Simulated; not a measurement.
Terminations of the (111) surface of germanium, measured from the surface 'H on every dangling bond'. Atoms come from or go to: B: alpha boron, C: graphite, Cl: ½ Cl2(g), Ga: alpha gallium, Ge: germanium, H: ½ H2(g), P: black phosphorus, Sb: rhombohedral Sb, Si: silicon, Sn: beta tin. ΔE is the energy of forming the row's surface from that one (negative: more stable at these reservoirs); the vacuum level's shift is aligned on the shared bottom. No zero-point or thermal terms. These are constructed structures in small cells; real faces may alloy, dewet or reconstruct in larger ones, and not all known structures of the face are among them. Slabs of about 15 Å with all that they carry, Fermi-Dirac smearing of 0.025 eV. Bottom of the slabs: built like the top, H on every dangling bond, free. Relaxed from the named starts with such symmetry as they have, on meshes of like density; energies extrapolated to zero smearing; no spin-orbit coupling, no U. Spin-polarised runs, if any, are marked in brackets, and their order is one that fits the cell; the others ran without spin. A dash marks a value that is undefined for that row (no clear gap, or no work function of a gapped slab) or was not read reliably on its mesh.

All values below come from PBE (plane waves to 420 eV, PAW).

```csv
surface,atoms added per 1x1,ΔE per 1x1 (eV),shift of the vacuum level (eV),work function (eV)
"Si on all surface atoms, H on every dangling bond","-1 Ge, +1 Si",[?],-0.08,–
"Ga on one of 1 atoms under the surface, no caps","+1 Ga, -1 Ge, -1 H",0.71,-0.34,3.98
"Sn on one of 1 atoms under the surface, no caps [spin start, no net moment]","-1 Ge, -1 H, +1 Sn",0.75,0.45,5.07
"no caps [spin, 0.7 μB a cell]",-1 H,0.72,0.07,4.41
"P on one of 1 atoms of the third shell, no caps","-1 Ge, -1 H, +1 P",0.85,0.99,5.19
"C on one of 1 atoms of the third shell, Cl on every dangling bond","+1 C, +1 Cl, -1 Ge, -1 H",1.77,1.45,–
"Sn on one of 1 atoms under the surface, Cl on every dangling bond","+1 Cl, -1 Ge, -1 H, +1 Sn",[?],1.50,–
"Si on one of 1 atoms of the third shell, H on every dangling bond","-1 Ge, +1 Si",[?],-0.01,–
"Ga on one of 1 surface atoms, no caps","+1 Ga, -1 Ge, -1 H",[?],-0.70,–
"B on one of 1 atoms of the third shell, Cl on every dangling bond [spin start, no net moment]","+1 B, +1 Cl, -1 Ge, -1 H",0.57,1.54,6.30
"Sb on one of 1 atoms of the third shell, no caps (1 Ge–Sb bonds broke)","-1 Ge, -1 H, +1 Sb",0.88,0.66,–
```

Question: Complete the blanks.

Answer: 
- Si on all surface atoms, H on every dangling bond, ΔE per 1x1 (eV): -0.06
- Sn on one of 1 atoms under the surface, Cl on every dangling bond, ΔE per 1x1 (eV): -0.97
- Si on one of 1 atoms of the third shell, H on every dangling bond, ΔE per 1x1 (eV): 0.08
- Ga on one of 1 surface atoms, no caps, ΔE per 1x1 (eV): 0.30
